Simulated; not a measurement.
# Ni3Ge, pressure series

Start from Ni₃Ge in the Cu3Au type structure (space group Pm-3m, No. 221; a = 3.5341 Å; weakly magnetic (sensitive to the mesh)).

Cell and atoms are relaxed at each pressure.

Level of theory: r2SCAN (PAW; 500 eV plane waves; no spin-orbit coupling), earlier PAW set.

Notes on the quantities. enthalpy: H = E + PV relative to the base's energy.

| case | lattice parameter a | magnetic state | enthalpy |
|---|---|---|---|
| base | 3.534 Å | weakly magnetic (sensitive to the mesh) | – |
| pressure −2 GPa | 3.545 Å | weakly magnetic (sensitive to the mesh) | -0.14 eV/atom |
| pressure −1 GPa | 3.540 Å | weakly magnetic (sensitive to the mesh) | -0.07 eV/atom |
| pressure 0.9 GPa | 3.529 Å | weakly magnetic (sensitive to the mesh) | +0.06 eV/atom |
| pressure 2.1 GPa | 3.523 Å | weakly magnetic (sensitive to the mesh) | +0.14 eV/atom |
| pressure 4.5 GPa | 3.511 Å | weakly magnetic (sensitive to the mesh) | +0.31 eV/atom |
| pressure 9 GPa | 3.490 Å | weakly magnetic (sensitive to the mesh) | +0.61 eV/atom |
| pressure 15 GPa | 3.464 Å | non-magnetic | +1.00 eV/atom |
| pressure 22.5 GPa | 3.435 Å | non-magnetic | +1.48 eV/atom |
| pressure 30 GPa | 3.410 Å | non-magnetic | +1.95 eV/atom |

Other magnetic orders, which the real material may have, were not ruled out. Load acts through the strain it causes; cell and atoms are relaxed under it. No phonon test of stability was made. No other phases were tried under pressure. Starting moments died away, wholly or in part, for pressure −2 GPa, the base, pressure −1 GPa and pressure 0.9 GPa and more; another magnetic solution may exist.
